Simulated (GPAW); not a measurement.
Worked example: self-consistent single point of Te2Pt (P-3m1, 3 atoms in the cell) in GPAW.

Method: PBE, GPAW PAW datasets PBE (gpaw-data 1.0.1) (plane waves; GPAW 25.7.0).

The change in words: lattice scaled by 0.98. Reference geometry:
```xyz
3
Lattice="4.0356 0.0000 0.0000 -2.0178 3.4950 0.0000 0.0000 0.0000 5.4631" Properties=species:S:1:pos:R:3 pbc="T T T"
Te     2.0178     1.1650     4.1020
Te     0.0000     2.3300     1.3611
Pt     0.0000     0.0000     0.0000
```

Reference input (self-consistent single point, DFT PBE, plane waves, GPAW PAW datasets PBE (gpaw-data 1.0.1)): mode = pw; ecut = 550 eV; xc = PBE; kpts = 9 9 6; mesh shift (steps) = 0 0 0; occupations.name = fermi-dirac; occupations.width = 0.1 eV; nbands = -11; symmetry.symmorphic = false; symmetry.tolerance = 0.0005; maxiter = 150. This run's input differs from it in these lines:

```diff
@@ -5,5 +5,5 @@
 atoms = Atoms(['Te', 'Te', 'Pt'],
-              cell=[[4.035638, 0.000000, 0.000000],
-                    [-2.017819, 3.494966, 0.000000],
-                    [0.000000, 0.000000, 5.463100]],
+              cell=[[3.954925, 0.000000, 0.000000],
+                    [-1.977463, 3.425067, 0.000000],
+                    [0.000000, 0.000000, 5.353838]],
               scaled_positions=[[0.666667, 0.333333, 0.750860],
```

Log, with long lists cut:

```
     iter     time        total  log10-change:
                         energy   eigst   dens
iter:   1 --:--:--   -14.340399
iter:   2 --:--:--   -14.237672   -1.42  -1.30
iter:   3 --:--:--   -13.967066   -2.10  -1.32
iter:   4 --:--:--   -13.919662   -3.30  -1.42
iter:   5 --:--:--   -13.898390   -2.67  -1.55
iter:   6 --:--:--   -13.887485   -3.75  -2.10
iter:   7 --:--:--   -13.877983   -3.61  -2.35
iter:   8 --:--:--   -13.877656c  -4.81  -2.69
iter:   9 --:--:--   -13.876873c  -4.02  -2.75
iter:  10 --:--:--   -13.876915c  -5.01  -3.32
iter:  11 --:--:--   -13.876908c  -6.18  -3.35
iter:  12 --:--:--   -13.876905c  -7.20  -3.36
   [... 2 lines left out ...]
iter:  15 --:--:--   -13.876913c  -6.23  -3.45
iter:  16 --:--:--   -13.876897c  -6.14  -3.48
iter:  17 --:--:--   -13.876899c  -6.84  -3.53
iter:  18 --:--:--   -13.876905c  -6.44  -3.67
iter:  19 --:--:--   -13.876906c  -7.65c -3.80
iter:  20 --:--:--   -13.876902c  -7.03  -3.86
iter:  21 --:--:--   -13.876902c  -8.36c -4.17c
Converged after 21 iterations.

Dipole moment: (-0.000000, 0.000000, -0.000000) |e|*Ang

Energy contributions relative to reference atoms: (reference = -869956.729635)

Kinetic:        +19.477609
Potential:      -18.669240
External:        +0.000000
XC:             -14.330574
Entropy (-ST):   -0.037076
Local:           -0.336159
SIC:             +0.000000
--------------------------
Free energy:    -13.895440
Extrapolated:   -13.876902

Showing only first 2 kpts
 Kpt  Band  Eigenvalues  Occupancy
  0    12      8.46129    1.98293
  0    13     10.19608    0.00001
  0    14     10.27017    0.00000
  0    15     10.27019    0.00000

  1    12      8.30392    1.99644
  1    13      9.56579    0.00370
  1    14     10.51873    0.00000
  1    15     10.51875    0.00000

Fermi level: 8.93679

No gap
No difference between direct/indirect transitions
Energy (eV): -13.876902

Forces in eV/Ang:
  0 Te    0.00000    0.00000   -0.96475
  1 Te    0.00000   -0.00000    0.96475
  2 Pt    0.00000    0.00000    0.00000

Stress tensor:
    -0.064935    -0.000000     0.000000
    -0.000000    -0.064935     0.000000
     0.000000     0.000000    -0.039908
Stress (GPa, Voigt): [-10.4038 -10.4038  -6.394    0.       0.      -0.    ]
```

The run converged in 21 iterations. GPAW prints stress with tension positive. Against the reference run the free energy goes up by 50.5 meV/atom, the pressure goes from 2.00 to 9.07 GPa and the largest force goes from 0.241 to 0.965 eV/Å.

The starting cell comes from a database of computed structures (which also holds hypothetical and non-ambient phases and stackings), without a prior relaxation at this level. Its lattice was rescaled by a random factor within 2.5 % of one. For this run, on top of that: lattice scaled by 0.98. Spin polarisation is off. With a pressure of about 9 GPa the cell is away from its equilibrium volume at this level.

Cost on one core of a shared machine: roughly 2 min.
